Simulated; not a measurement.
Slip systems of Al (fcc). Tilted periodic cells with one fault, atoms relaxed along the normal alone, height of the stack held; peaks read from 12 or 18 points a line.

Candidates: {110}, gap 1.43 Å, along 1/2<110>; {110}, gap 1.43 Å, along <001>; {100}, gap 2.02 Å, along <100>; {100}, gap 2.02 Å, along 1/2<110>. Scalar-relativistic, no spin-orbit coupling.

Question: Order them by highest fault energy (lowest first) at the level PBE.

Answer: {100}, gap 2.02 Å, along 1/2<110> (0.39 J/m²), {110}, gap 1.43 Å, along 1/2<110> (0.45 J/m²), {100}, gap 2.02 Å, along <100> (0.79 J/m²), {110}, gap 1.43 Å, along <001> (0.98 J/m²)
